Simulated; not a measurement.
The parent structure is LiNbO$_{3}$ in its paraelectric high-temperature phase (space group R-3c, No. 167), held here by symmetry. The ground state is the ferroelectric R3c phase.

```yaml
crystal:
  lattice:
    - [2.59234, 1.49669, 4.56299]
    - [-2.59234, 1.49669, 4.56299]
    - [0.00000, -2.99338, 4.56299]
  atoms:
    - { symbol: Li, position: [0.75000, 0.75000, 0.75000] }
    - { symbol: Li, position: [0.25000, 0.25000, 0.25000] }
    - { symbol: Nb, position: [0.00000, 0.00000, 0.00000] }
    - { symbol: Nb, position: [0.50000, 0.50000, 0.50000] }
    - { symbol: O, position: [0.62848, 0.87152, 0.25000] }
    - { symbol: O, position: [0.37152, 0.12848, 0.75000] }
    - { symbol: O, position: [0.25000, 0.62848, 0.87152] }
    - { symbol: O, position: [0.75000, 0.37152, 0.12848] }
    - { symbol: O, position: [0.87152, 0.25000, 0.62848] }
    - { symbol: O, position: [0.12848, 0.75000, 0.37152] }
```

Cartesian axes are those of the cell as printed.

Computed with r2SCAN (PAW, no SOC).

Strains are applied to the cell and any free atomic positions relax; under stress the whole cell relaxes.

One change was made to it. Results:

```csv
quantity,base,after
band gap,2.97 eV,2.89 eV
energy relative to the base (free energy F),0 meV/atom,+9.2 meV/atom
smallest direct gap,3.09 eV,2.96 eV
```

**Question.** Name the change that was made.
(A) uniaxial stress, 8 GPa tension along x
(B) uniaxial stress, 8 GPa compression along z
(C) isotropic strain −0.64 %

**Answer.** A, uniaxial stress, 8 GPa tension along x. For comparison, the band gap in the other runs: isotropic strain −0.64 % gives 3.04 eV; uniaxial stress, 8 GPa compression along z gives 2.98 eV.

Beyond what the load breaks, stability against distortions was not tested.
